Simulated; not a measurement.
**Response to strain in ZnCu2SnS4**

Base system: ZnCu₂SnS₄ (space group I-4, No. 82).

```
CELL_PARAMETERS angstrom
     -2.70724     2.70724     5.41134
      2.70724    -2.70724     5.41134
      2.70724     2.70724    -5.41134
ATOMIC_POSITIONS crystal
  Cu 0.00000 0.00000 0.00000
  Cu 0.75000 0.25000 0.50000
  Zn 0.25000 0.75000 0.50000
  Sn 0.50000 0.50000 0.00000
  S  0.63529 0.62867 0.52217
  S  0.10651 0.11312 0.47783
  S  0.37133 0.89349 0.00661
  S  0.88688 0.36471 0.99339
```

Cartesian axes are those of the cell as printed.

Strains are applied to the cell and any free atomic positions relax; under biaxial strain the out-of-plane vector relaxes too.

Calculations: Kohn–Sham DFT with the r2SCAN functional, run with PAW and 500 eV plane waves, no SOC, earlier PAW set.

Notes on the quantities. energy relative to the base: free energy F; pressure: mean of the normal stresses, compression positive.

| variant | band gap | energy relative to the base | shortest interatomic distance | pressure |
|---|---|---|---|---|
| base | 0.47 eV | 0 meV/atom | 2.299 Å | 0.00 GPa |
| biaxial strain −1.12 %, plane normal [001], relaxed out of plane | 0.53 eV | +1.4 meV/atom | 2.292 Å | 0.66 GPa |
| biaxial strain +0.88 %, plane normal [001], relaxed out of plane | 0.43 eV | +0.8 meV/atom | 2.306 Å | -0.50 GPa |
| biaxial strain +1.23 %, plane normal [001], relaxed out of plane | 0.42 eV | +1.6 meV/atom | 2.308 Å | -0.69 GPa |
| biaxial strain +4.26 %, plane normal [001], relaxed out of plane | 0.30 eV | +18 meV/atom | 2.330 Å | -2.17 GPa |
| uniaxial strain ε_zz = +1.45 % | 0.45 eV | +1.3 meV/atom | 2.312 Å | -1.08 GPa |
| uniaxial strain ε_zz = +5.63 % | 0.31 eV | +19 meV/atom | 2.348 Å | -3.78 GPa |

Stability against distortions was not tested. The final runs are not spin-polarised.
